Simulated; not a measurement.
The slab is beta-cristobalite SiO2(111) with single silanols, 2x2 cell, lowest Si atoms H-capped and held; cell 10.3 x 10.3 Å at 60°; in-plane lattice constant set by hand; about 7 Å thick over the host's atoms, 24 atoms held. Calculation: PBE-D3(BJ) (plane waves to 420 eV, PAW). Sampling: 1x1x1 k points. The slab states were run without spin polarisation. No spin-orbit coupling. Slab thickness, cell and mesh are as stated and are not converged limits. No zero-point or entropy terms are included. Each state was relaxed from one prepared geometry.

End state of this step: TMI exchanges a ligand with a surface O-H group and alkane forms. Atoms near the product:

| atom | x (Å) | y (Å) | z (Å) |
|---|---|---|---|
| Si(4) | 2.244 | 4.544 | 7.629 |
| Si(8) | 5.122 | 0.068 | 7.594 |
| Si(12) | 7.441 | 4.551 | 7.661 |
| O(21) | 3.991 | 1.149 | 7.132 |
| O(29) | 5.956 | 5.240 | 7.519 |
| O(34) | 6.567 | 0.809 | 7.503 |
| O(50) | 7.794 | 4.184 | 9.181 |
| H(51) | 6.214 | 2.122 | 10.298 |
| O(52) | 2.551 | 4.213 | 9.212 |
| H(53) | 1.946 | 3.584 | 9.630 |
| O(54) | 4.866 | -0.436 | 9.145 |
| H(55) | 5.055 | 0.240 | 9.816 |
| In(a0) | 8.590 | 5.579 | 10.492 |
| C(a1) | 5.312 | 2.461 | 10.820 |
| H(a2) | 4.793 | 1.627 | 11.314 |
| H(a3) | 5.610 | 3.179 | 11.593 |
| H(a4) | 4.639 | 2.955 | 10.111 |
| C(a5) | 7.138 | 7.166 | 10.548 |
| H(a6) | 6.165 | 6.677 | 10.411 |
| H(a7) | 7.164 | 7.735 | 11.483 |
| H(a8) | 7.381 | 7.822 | 9.704 |
| C(a9) | 10.330 | 4.718 | 11.400 |
| H(a10) | 10.332 | 4.881 | 12.483 |
| H(a11) | 10.309 | 3.642 | 11.186 |
| H(a12) | 11.224 | 5.175 | 10.962 |

**Question.** What energy does it take to move CH4 into the gas, one a cell, with the surface relaxed behind it, and what are its closest contacts before it leaves?

**Answer.** 0.23 eV. Its closest contacts to the rest of the cell: H(a2)...H(55) 2.06 Å, H(51)...H(55) 2.26 Å, C(a1)...H(55) 2.45 Å.

Here TMI is trimethylindium. The cristobalite slab is an idealised model of a hydroxylated silica surface, not a relaxed bulk phase.
